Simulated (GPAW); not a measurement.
Short convergence ladders for ZnS (P3m1, 4 atoms in the cell)

```
ZnS
1.0
    1.90045    -3.29168     0.00000
    1.90045     3.29168     0.00000
    0.00000     0.00000     6.22870
Zn S
2 2
Direct
  0.66667   0.33333   0.50803
  0.33333   0.66667   0.00000
  0.66667   0.33333   0.87500
  0.33333   0.66667   0.37500
```

Base method: GPAW with PBEsol, LCAO dzp, GPAW PAW datasets PBEsol (made by gpaw-setup).

Base settings: mode = lcao; h = 0.2 Å; basis = dzp; xc = PBEsol; kpts = 3 3 2; mesh shift (steps) = 0 0 0; occupations.name = fermi-dirac; occupations.width = 0.02 eV; convergence.density = 1e-05 e/electron; symmetry.symmorphic = false.

Core times come from one kind of shared machine, to one figure; runs under 30 s give none.

**Shifted k-point meshes**

In this ladder: kpts_shift = 0.5 0.5 0.5.

Only quantities that move along the ladder and can be compared are tabulated.

```tsv
kpts	free energy less the last step's (meV/atom)	largest difference of a force vector from the last step's (eV/Å)	core time / last (rough)
2 2 1	-44.00	0.146	0.04
4 4 2	-4.56	0.011	0.1
5 5 3	-1.62	0.002	0.3
6 6 4	-0.28	0.000	0.4
8 8 4	0.00	0.000	1
```

Coarsest kpts that holds the forces within 0.005 eV/Å of the last step, with all finer ones: 5 5 3, at about 0.3 of the last step's time; the step before is off by 0.011 eV/Å.

Coarsest kpts that holds the free energy within 5 meV/atom of the last step, with all finer ones: 4 4 2, at about 0.1 of the last step's time; the step before is off by 44 meV/atom.

**The setting conv density**

Moved along: convergence.energy, convergence.eigenstates.

The mesh stays at the base's, so the ladder's end is converged at best in this setting alone.

Only quantities that move along the ladder and can be compared are tabulated; the gap is left out on so coarse a mesh.

```tsv
convergence.density	largest difference of a force vector from the last step's (eV/Å)	core time / last (rough)
0.001 e/electron	0.028	0.3
0.0001 e/electron	0.024	0.3
1e-05 e/electron	0.002	0.5
1e-06 e/electron	0.000	0.7
1e-07 e/electron	0.000	1
```

Coarsest convergence.density that holds the forces within 0.02 eV/Å of the last step, with all finer ones: 1e-05 e/electron; the step before is off by 0.024 eV/Å.

On the base run: the starting cell has typed, rounded lattice constants, without a prior relaxation at this level. Its lattice was rescaled by up to half a per cent. One atom was moved a little off its site on purpose. Values carry the incompleteness of an atom-centred basis.

Left out of this page: 1 run of the series unsound by tests on forces, stress, charge or solver warnings.
